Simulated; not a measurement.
**How well does each level of theory give the formation enthalpy of A15 Cr3Si?**

Reference value: -0.282 ± 0.01 eV/atom (measured, 298 K, copied from a table, unchecked, not corrected to a static lattice; as tabulated in Wang et al. (2021), doi:10.1038/s41598-021-94550-5).

```
level (code)     value (eV/atom)
---------------  ---------------
PBE              -0.339
r²SCAN                …
HSE06             0.439
PBE0              0.449
```

Q: What belongs in the gaps?

A: 
- r²SCAN, value (eV/atom): -0.155

Differences against the reference: PBE -0.057 eV/atom, r²SCAN +0.127 eV/atom, HSE06 +0.721 eV/atom, PBE0 +0.731 eV/atom.

Once the reference is moved by up to 0.100 eV/atom (a margin picked here for doubts on the reference and the settings, and for temperature and zero-point motion) and values within 0.010 eV/atom count as equal, the nearest can be PBE (-0.057 eV/atom) or r²SCAN (+0.127 eV/atom). Farthest off among them: HSE06 (+0.721 eV/atom) and PBE0 (+0.731 eV/atom), which count as equal.

The measured value isn't corrected to a static lattice, so vibrations enter the comparison.  At all four levels Cr3Si was run without spin polarisation and the reference Cr as a bcc antiferromagnet. A magnetic state of Cr3Si can thus have been missed, which would make its formation enthalpy too high. This matters most for HSE06 and PBE0, which give Cr moments of about 3 μB. r²SCAN, HSE06, PBE0: the reference Cr has a cell well above its measured volume, most so with the hybrids. Each level is taken at its own relaxed cell. Cutoffs and k meshes differ between the levels. The program's density-functional and Hartree–Fock values are scalar-relativistic unless marked +SOC, with PAW data made under PBE.

Differences are worked out from the printed values.
